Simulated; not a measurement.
The reference is AlAs in the zinc blende structure (space group F-43m, No. 216; a = 5.674 Å). Axes: x, y, z lie along the cube axes.

One thing is altered: the cell is compressed by 2.15 % along x with no lateral relaxation, atoms relaxed at fixed cell.

Levels (PAW, earlier PAW set): PBEsol (420 eV, without spin-orbit coupling); r2SCAN (500 eV, without spin-orbit coupling); HSE06 (420 eV, scalar-relativistic without spin-orbit coupling); PBEsol+SOC (420 eV, spin-orbit coupling included); HSE06+SOC (420 eV, with spin-orbit coupling).

At the geometry relaxed with PBEsol, these levels gave the following band gaps, in shuffled order: (a) 1.10 eV, (b) 1.91 eV, (c) 1.83 eV, (d) 1.63 eV, (e) 1.17 eV.

**Question.** Match each gap to its level.

**Answer.** (a) PBEsol+SOC; (b) HSE06; (c) HSE06+SOC; (d) r2SCAN; (e) PBEsol.

Single points use the geometry relaxed with PBEsol. HSE06 gaps are upper bounds (no full band path). The spin-orbit shifts are approximate. The cells carry an imposed strain or load. Stability against distortions was not tested.
